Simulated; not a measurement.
Consider C in the diamond structure (space group Fd-3m, No. 227; a = 3.572 Å). Axes: x, y, z lie along the cube axes.

Method: PBE, no SOC.

For the base:

- Valence-band top at Γ = 0.00, 0.00, 0.00 eV
- Band gap = 4.13 eV
- Shortest interatomic distance = 1.547 Å
- Pressure = 0.00 GPa

Now apply this change: uniaxial strain ε_zz = +2.00 %, all other strain components held at zero, atoms relaxed at fixed cell.

**Question.** How does this affect the valence-band top at Γ?

**Answer.** The valence-band top at Γ (three highest levels, from the VBM) becomes 0.00, 0.00, -0.30 eV (base: 0.00, 0.00, 0.00 eV).

**Question.** What happens to the band gap?

**Answer.** The band gap shrinks by 0.29 eV, from 4.13 eV to 3.84 eV.

**Question.** What does the calculation give for the shortest interatomic distance after the change?

**Answer.** The shortest interatomic distance grows by 0.010 Å (1.547 Å → 1.557 Å).

**Question.** Predict the new pressure.

**Answer.** The pressure (mean of the normal stresses, compression positive) goes from zero to -8.25 GPa.

No phonon test of stability was made.
